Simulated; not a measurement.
The reference is VBiO4 (space group I4_1/a, No. 88; a = 5.166 Å, c = 11.779 Å).

(Cell as relaxed with PBE.)

Levels (PAW, earlier PAW set): PBE (420 eV, no spin-orbit coupling); PBEsol (420 eV, scalar-relativistic without spin-orbit coupling).

Each level relaxes its own structure.

| base | PBE | PBEsol |
|---|---|---|
| volume per atom | 13.10 Å³ | 12.58 Å³ |
| lattice parameter a | 5.166 Å | 5.107 Å |
| band gap | 2.26 eV | 2.14 eV |

Modification: full substitution Bi → Ru, then cell and atoms are relaxed.

```
quantity                                      PBE  PBEsol
-----------------------------  ------------------  ------
magnetic state                      ferromagnetic     ___
shortest interatomic distance             2.069 Å     ___
largest site moment                       0.98 μB     ___
space group                    I4_1/amd (No. 141)     ___
```

**Question.** What does PBEsol give?

**Answer.** 
- magnetic state, PBEsol: ferromagnetic
- shortest interatomic distance, PBEsol: 2.045 Å
- largest site moment, PBEsol: 0.94 μB
- space group, PBEsol: I4_1/amd (No. 141)

PBE's shortest interatomic distance lies 0.0248 Å above PBEsol's (1.2 %); the two agree on the magnetic state and space group. Neither level is exact; PBEsol is the comparison here, not a measurement.

The magnetic state is the one reached from the starting moments; the real material's order can differ, and small cells can't hold many antiferromagnetic ones. Spin-orbit coupling, missing from the scalar runs, can matter with Bi. Stability against distortions was not tested. As relaxed here, VRuO4 is a hypothetical phase, not in the database extracts checked. Starting moments died away, wholly or in part, for the base; another magnetic solution may exist. No Hubbard U is applied, and correlation can decide whether such a compound is a metal. Spin-polarised in the final run: PBE VRuO4 and PBEsol VRuO4; the other runs are not.
